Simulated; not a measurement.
## NaCl, pressure series

Take NaCl in the rock salt structure (space group Fm-3m, No. 225; a = 5.6955 Å) as the base.

Cell and atoms are relaxed at each pressure.

The values are results of Kohn–Sham DFT with the PBE functional, run with PAW and 420 eV plane waves, no spin-orbit coupling, not measurements.

```tsv
change	width of the top valence band	volume per atom	electron mass
base	0.71 eV	23.09 Å³	0.40 mₑ (at Γ)
pressure −2 GPa	0.59 eV	25.74 Å³	0.42 mₑ (at Γ)
pressure −1 GPa	0.66 eV	24.21 Å³	0.41 mₑ (at Γ)
pressure 0.3 GPa	0.73 eV	22.81 Å³	0.40 mₑ (at Γ)
pressure 0.7 GPa	0.75 eV	22.46 Å³	0.40 mₑ (at Γ)
pressure 1.5 GPa	0.79 eV	21.84 Å³	0.40 mₑ (at Γ)
pressure 3 GPa	0.85 eV	20.89 Å³	0.39 mₑ (at Γ)
pressure 5 GPa	0.92 eV	19.89 Å³	0.39 mₑ (at Γ)
pressure 7.5 GPa	[?]	[?]	0.38 mₑ (at Γ)
pressure 10 GPa	1.08 eV	18.14 Å³	0.38 mₑ (at Γ)
```

Problem. Some entries are withheld; estimate them.

Solution. 
- pressure 7.5 GPa, width of the top valence band: 1.00 eV
- pressure 7.5 GPa, volume per atom: 18.92 Å³

The levels and masses belong to the bands next to the band gap. Load acts through the strain it causes; cell and atoms are relaxed under it. Masses are band curvatures over ±0.01 Å⁻¹ around the edge. Whether these cells are dynamically stable was not tested. No other phases were tried under pressure.
